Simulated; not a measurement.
Zr: response to strain

Start from Zr in the hcp (Mg type) structure (space group P6_3/mmc, No. 194; relaxed with 0.1 eV smearing).

```xyz
2
Lattice="3.2304 0.0000 0.0000 -1.6152 2.7976 0.0000 0.0000 0.0000 5.1788" Properties=species:S:1:pos:R:3 pbc="T T T"
Zr     0.0000     1.8651     3.8841
Zr     1.6152     0.9325     1.2947
```

Cartesian axes are those of the cell as printed.

Strains are applied to the cell and any free atomic positions relax; under biaxial strain the out-of-plane vector relaxes too.

All numbers come from PBE (plane waves to 420 eV, PAW, spin-orbit coupling left out).

Notes on the quantities. energy relative to the base: free energy F; pressure: mean of the normal stresses, compression positive.

```json
[
 {"variant": "base", "shortest interatomic distance": "3.191 Å", "energy relative to the base": "0 meV/atom", "pressure": "0.0 GPa"},
 {"variant": "biaxial strain −2.52 %, plane normal [001], relaxed out of plane", "shortest interatomic distance": "3.149 Å", "energy relative to the base": "–", "pressure": "2.5 GPa"},
 {"variant": "isotropic strain +0.89 %", "shortest interatomic distance": "3.220 Å", "energy relative to the base": "+4.8 meV/atom", "pressure": "[?]"},
 {"variant": "isotropic strain +1.25 %", "shortest interatomic distance": "3.231 Å", "energy relative to the base": "+9.3 meV/atom", "pressure": "[?]"},
 {"variant": "isotropic strain +4.03 %", "shortest interatomic distance": "3.320 Å", "energy relative to the base": "+91 meV/atom", "pressure": "-9.0 GPa"},
 {"variant": "uniaxial strain ε_xx = −5.23 %", "shortest interatomic distance": "3.061 Å", "energy relative to the base": "+28 meV/atom", "pressure": "5.0 GPa"},
 {"variant": "uniaxial strain ε_xx = +5.71 %", "shortest interatomic distance": "3.210 Å", "energy relative to the base": "+28 meV/atom", "pressure": "-4.7 GPa"},
 {"variant": "uniaxial strain ε_zz = +1.29 %", "shortest interatomic distance": "3.218 Å", "energy relative to the base": "+1.9 meV/atom", "pressure": "-1.2 GPa"},
 {"variant": "tensor shear ε_xy = −2.07 %", "shortest interatomic distance": "3.163 Å", "energy relative to the base": "+4.0 meV/atom", "pressure": "0.0 GPa"}
]
```

Problem. Some entries are withheld; estimate them.

Solution. 
- isotropic strain +0.89 %, pressure: -2.4 GPa
- isotropic strain +1.25 %, pressure: -3.3 GPa

No phonon test of stability was made. All final runs are without spin polarisation.

The program is a code for electronic structure.
